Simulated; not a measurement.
We consider BaAl4 (I4/mmm, No. 139), described by PBE-D4 (plane waves, PAW).

Run with plane-wave cutoff 500 eV, scalar-relativistic PAW data made under PBE.

Computed at the level's own relaxed cell.

What does this level give for the equilibrium volume per atom, lattice parameter a and lattice parameter c?


equilibrium volume per atom: 22.88 Å³/atom
lattice parameter a: 4.512 Å
lattice parameter c: 11.235 Å

Spin–orbit coupling is not included.

Cost on a shared machine: about 5 core-minutes (a rough figure).

The program is a code for electronic structure.
